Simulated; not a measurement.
# Amorphous carbon (C$_{64}$)

A CHGNet melt-quench gave the starting glass, which DFT then relaxed. The hot cell started wider than the set density and was brought back towards it in steps. It is the lowest in DFT energy of 2 quenches. It is a model cell: composition and starting density were chosen by hand, and all elements were melted together. No dispersion term was used. It was annealed in between by ab initio MD, 161 steps of 1.0 fs from 2475 K.

Calculation: PBE, scalar-relativistic without spin-orbit coupling (plane waves to 420 eV, PAW). Geometry, pressure, stress and energy are those of the PBE run. Its sampling: a 2×2×2 Γ-centred mesh; Fermi-Dirac width 0.01 eV; collinear spin, started from moments on atoms (at the end a net moment of 0.4 μB, with unpaired spins of both signs, a broken-symmetry state; no other order was tried). In the spin-polarised cell the level spacing at the Fermi energy can part levels of unlike spin. The levels at the Fermi energy are partly filled. A closed spacing in one fast-quenched cell at PBE doesn't show the material to be a metal.

```yaml
number_of_atoms_in_the_cell: 64
Density (held, not predicted): 1.88 g/cm^3
volume_per_atom: 10.63 Å³
Pressure on a 2×2×2 Γ-centred mesh: -1.04 GPa
Largest force and stress component on that mesh (the relaxation ran on one k-point at (1/4, 1/4, 1/4)): 0.30 eV/Å and 1.4 GPa
Energy relative to graphite (lowest mix at this level among the phases computed, not always the ambient ones): 630 meV/atom
Level spacing at the Fermi energy on a 2×2×2 Γ-centred mesh (PBE): within the smearing (under twice its width)
net_moment: 0.45 μB (unpaired spins of both signs, a broken-symmetry state)
```

Bonds are counted up to C-C 1.78 Å.

The mean coordination of C is 2.94 (5 with 2, 58 with 3, 1 with 4) and the mean C-C bond is 1.439 Å (spread 0.066 Å, 94 counted). The bond angle at C is mean 120.4°, spread 15.9°.

Its density started from a set value of 1.88 g/cm³. The quench (nominally 1600 K/ps over its main leg) was far faster than any real one, so the model tends to hold more defects than a real film. One small periodic cell is one sample of the glass; other quenches scatter about these values. The volume was held where the preparation left it and the shape relaxed, at a PBE pressure of -1.0 GPa (tension). Stress components on the final sampling reach 1.4 GPa. On a 2×2×2 Γ-centred mesh force components of up to 0.30 eV/Å stay, since the relaxation ran on one k-point at (1/4, 1/4, 1/4).
